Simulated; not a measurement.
# A short convergence ladder for ZrCl2 (R3m, 3 atoms in the cell)

```
CELL_PARAMETERS angstrom
      1.69730     0.97994     6.63895
     -1.69730     0.97994     6.63895
      0.00000    -1.95987     6.63895
ATOMIC_POSITIONS crystal
  Zr 0.00258 0.00258 0.00258
  Cl 0.41911 0.41911 0.41911
  Cl 0.24771 0.24771 0.24771
```

Base method: PBEsol, default PAW files made with PBE (plane waves).

Base settings: basis.ecutwfc = 420 eV; kpoints.mp_grid.grid = 9 9 9; hamiltonian.xc = pbesol; hamiltonian.pseudopotentials = {kind: paw} (the program's default PAW files); scf.occupations.method = fermi_dirac; scf.occupations.width = 0.05 eV.

**The width of Fermi-Dirac smearing**

The mesh stays at the base's, so the ladder's end is converged at best in this setting alone.

Only quantities that move along the ladder and can be compared are tabulated.

| scf.occupations.width | free energy less the last step's (meV/atom) | pressure (GPa) | largest difference of a force vector from the last step's (eV/Å) |
|---|---|---|---|
| 1 eV | -559.84 | 3.90 | 0.659 |
| 0.5 eV | -88.25 | -0.55 | 0.235 |
| 0.2 eV | -2.77 | -1.98 | 0.025 |
| 0.1 eV | -0.07 | -2.05 | 0.001 |
| 0.02 eV | 0.00 | -2.05 | 0.000 |

Widest scf.occupations.width that holds the forces within 0.01 eV/Å of the last step, with all finer ones: 0.1 eV; the step before is off by 0.025 eV/Å.

Widest scf.occupations.width that holds the free energy within 1 meV/atom of the last step, with all finer ones: 0.1 eV; the step before is off by 2.8 meV/atom.

Widest scf.occupations.width that holds the pressure within 1 GPa of the last step, with all finer ones: 0.2 eV; the step before is off by 1.5 GPa.

On the base run: the starting cell comes from a database of computed structures (which also holds hypothetical and non-ambient phases and stackings), without a prior relaxation at this level. Its lattice was rescaled by up to half a per cent. One atom was moved a little off its site on purpose. The program's pressure includes its estimate of the finite-basis (Pulay) stress.

Keys are those of the program.
